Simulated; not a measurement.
Consider MgSe in the rock salt structure (space group Fm-3m, No. 225; a = 5.4722 Å). Axes: x, y, z lie along the cube axes.

Computed with an electronic-structure code, r2SCAN, PAW, cutoff 500 eV, no spin-orbit coupling.

Before the change:

| Item | Result |
|---|---|
| Valley order | X along ⟨100⟩ 2.48 eV; Γ 3.44 eV |

It is then changed as follows: tensor shear ε_yz = −3.66 % (engineering shear γ = -0.0732), atoms relaxed at fixed cell.

Estimate the effect on the stress.

The stress (xx, yy, zz, yz, xz, xy; compression positive) comes out as (-0.18, 0.25, 0.25, 3.59, 0.00, 0.00) GPa.

How does this affect the valley order?

The valley order (the lowest conduction-band minima on the path, energy above the VBM, named in the base's zone) goes from X along ⟨100⟩ 2.48 eV; Γ 3.44 eV to X along [100] 1.94 eV; X along [010] 2.10 eV; Γ 2.98 eV.

What does the calculation give for the energy relative to the base after the change?

The energy increases by 17 meV/atom.

The levels and masses belong to the bands next to the band gap. The cells carry an imposed strain or load. Whether these cells are dynamically stable was not tested.
